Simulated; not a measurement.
TiC, response to strain and stress

Base system: TiC in the rock salt structure (space group Fm-3m, No. 225; a = 4.3330 Å; relaxed with 0.1 eV smearing). Axes: x, y, z lie along the cube axes.

Atoms relax in every strained cell; under biaxial strain the out-of-plane vector relaxes, under stress the whole cell.

Levels (PAW): PBE (420 eV, no SOC); PBEsol (420 eV, scalar-relativistic without spin-orbit coupling).

The base cell above is that of PBE; each level relaxes its own structures.

Notes on the quantities. energy relative to the base: free energy F.

| case | energy relative to the base, PBE | energy relative to the base, PBEsol |
|---|---|---|
| biaxial strain +0.21 %, plane normal [001] | +0.2 meV/atom | +0.2 meV/atom |
| biaxial strain −2.80 %, plane normal [110] | +29 meV/atom | +30 meV/atom |
| biaxial strain −1.78 %, plane normal [111] | +11 meV/atom | +11 meV/atom |
| isotropic strain −5.76 % | +0.283 eV/atom | +0.294 eV/atom |
| isotropic strain −1.24 % | +11 meV/atom | +12 meV/atom |
| isotropic strain +1.33 % | +12 meV/atom | +13 meV/atom |
| isotropic strain +1.45 % | +14 meV/atom | +15 meV/atom |
| isotropic strain +5.04 % | +156 meV/atom | +163 meV/atom |
| uniaxial strain ε_xx = −0.92 % | +1.4 meV/atom | +1.5 meV/atom |
| uniaxial strain ε_xx = −0.83 % | +1.2 meV/atom | +1.2 meV/atom |
| uniaxial strain ε_zz = −1.73 % | +5.2 meV/atom | +5.5 meV/atom |
| uniaxial strain ε_zz = −0.92 % | +1.4 meV/atom | +1.5 meV/atom |

The two levels differ by at most about 11 meV/atom. They put the cases in the same order.

No symmetry-breaking start was tried, so stability is untested. Run without spin polarisation: TiC.
